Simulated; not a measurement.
Band offset of KMgF3/KZnF3 (001) on KMgF3 by the potential line-up, from a (001) superlattice of 4 unit cells of KMgF3 and 4 of KZnF3 (both in the cubic perovskite type), in-plane lattice that of KMgF3; the last plane of KZnF3 is replaced by that of KMgF3, so both interfaces are alike; the cell holds K8F24Mg5Zn3 (KMgF3 and KZnF3 held in this type, which need not be the stable form; untilted and non-polar, as the cell's symmetry holds it, where a distortion can lie lower). Offsets are the edge of KZnF3 less that of KMgF3.

Values marked by level come from PBE (plane waves to 420 eV, PAW); HSE06 (plane waves to 420 eV, PAW). Geometries and values that name no level are of the first. Scalar-relativistic, without spin–orbit coupling; PBE gaps are too small against experiment. Its k-point mesh 6×6×1, Fermi–Dirac width 0.01 eV. HSE06 ran on meshes of its own (5×5×5); its edges and gaps are taken over the mesh and over extra points off it, mostly where PBE has its edges.

| quantity (eV) | KMgF3 | KZnF3 |
|---|---|---|
| valence edge over the bulk's mean potential (HSE06) | -2.138 | -1.208 |
| conduction edge over the same (HSE06) | 7.043 | 4.930 |

In the superlattice the mean electrostatic potential energy in KZnF3 lies +0.143 eV against that in KMgF3 (PBE).

Q: Work out the offsets and the type of alignment.

A: Valence: -1.208 − (-2.138) + (+0.143) = +1.07 eV. Conduction: 4.930 − (7.043) + (+0.143) = -1.97 eV. The junction is type I (straddling).
